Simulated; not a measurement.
LiH (rock salt), cell Li32H32, fixed volume of 8.49 Å³/atom; nuclei sampled by path-integral MD with a finite ring of beads (0.37 ps or more). All values below come from PBE (plane waves, PAW). One k-point. By the program's own estimate these rings hold the quantum spread of harmonic modes up to 1250 cm⁻¹ to 2.5 % at the worst; if the kinetic energy errs by twice that share (a guess), it is low by up to some 3.8 meV.

| T (K) | beads | 3k_BT/2 (meV) | quantum kinetic energy (meV/atom) | its block error (meV) |
|---|---|---|---|---|
| 150 | 13 | 19.4 | 54.6 | 0.39 |
| 300 | 7 | 38.8 | 63.6 | 0.12 |
| 450 | 6 | 58.2 | ? | 0.07 |

Task: Use an Einstein model of the phonons, K = (3/4)ħω coth(ħω/2k_BT), fixed at the 150 K row, to predict the withheld kinetic energy.

Result: K = 54.6 meV at 150 K needs ħω = 72 meV. At 450 K this gives 74.1 meV; the path-integral run gave 76.9 meV, 2.8 meV above the model. The block errors are too small to explain this. A bead error at 450 K would widen the gap, but one at 150 K would raise the fitted frequency and narrow it, so part of the gap may come from the beads. A model with one frequency is expected to fall short here: real phonons are spread in frequency, and the soft ones, mostly of the heavier Li, take up heat sooner than one mean frequency allows.
